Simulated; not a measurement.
An input for TiSe2 alone, frozen as in the stack (TiSe2 octahedral (1T)):

Input:
```yaml
crystal:
  lattice:
    - [3.48297305, 0.0, 0.0]
    - [-1.741486525, 3.016343142, 0.0]
    - [0.0, 0.0, 27.06]
  atoms:
    - { symbol: Se, position: [0.666666667, 0.333333333, 0.318896106] }
    - { symbol: Ti, position: [0.0, 0.0, 0.377152592] }
    - { symbol: Se, position: [0.333333333, 0.666666667, 0.43520712] }
  symmetry: { detect: true }
basis:
  ecutwfc: 420
  ecutrho_ratio: 4
  xc_grid: 2
kpoints:
  mp_grid: { grid: [15, 15, 1] }
hamiltonian:
  xc: pbe
  dispersion: none
  pseudopotentials: { kind: paw }
scf:
  n_extra_bands: 15
  occupations: { method: fermi_dirac, width: 0.05 }
output:
  forces: true
  eigenvalues: true
efield:
  axis: 3
  dipole_correction: true
```

Level of theory: PBE (plane waves to 420 eV, PAW). No spin–orbit coupling; the runs are not spin-polarised. Its k-point mesh 15×15×1, Fermi–Dirac width 0.05 eV. A dipole correction is on.

### Question
Write the closing report of this run, without the band table and long remarks, to eight decimals at most.

### Answer
```
SCF converged after 7 iterations
an eigenvalue changed by more than its tolerance at an iteration that met the thresholds in force, so the SCF went on 1 time …
Free energy (F): -13441.179048 eV
Harris-Foulkes:  -13441.179048 eV  (|F-HF|=3.04e-8)
Internal energy: -13441.171953 eV  (E = F + TS)
E sigma→0 (E₀):  -13441.175501 eV
Entropy (-TS):   -0.007095 eV (-2.365 meV/atom)
Fermi energy:    -1.880616 eV
Dipole field:    D = 0.000336 V/Å  (p = 0.000528 e·Å, saw-weighted, corrected)
Work function:   Φ+ = 5.2805 eV   Φ− = 5.2896 eV
Levels:          The Fermi level and band energies are counted from a zero that moves with the ramp; work functions are not
--- Per-component energies (eV) ---
  E_band       = -1426.406989
  E_kinetic    = 509.334400
  E_local      = -55840.912523  (includes V_loc(G=0)·N_el)
  E_nonlocal   = -1185.141619
  E_hartree    = 27570.303660
  E_xc         = -306.829936
  E_vxc        = -319.492463  (∫ρ·V_xc dr)
  E_paw        = -4868.911203  (= ΣΔE_a)
  E_vpaw       = 269.196013  (= ΣTr[D̂ρ^β])
  E_aug_tail   = -0.001084  (compensation charges beyond the density's cutoff)
  E_efield     = 0.000000  (sawtooth field / dipole correction)
  E_vefield    = -0.000011  (∫n·V_field dr)
  E_ewald      = 20680.986353
  E_smearing   = -0.007095  (= −TS)
  E_closure    = 0.000000  (closes the sum)
  Σ components = -13441.179048   (vs F -13441.179048, Δ=0.00e0)
--- Forces (eV/Å), atoms counted from 1 ---
  atom   1  Se     0.00000000     0.00000000     0.01878040
  atom   2  Ti    0.00000000    0.00000000    -0.03444316
  atom   3  Se    0.00000000    0.00000000     0.01566605
  max |Σ_I F_I| component: 3.30e-6 eV/Å
```

Cost: very roughly 27 core-seconds.
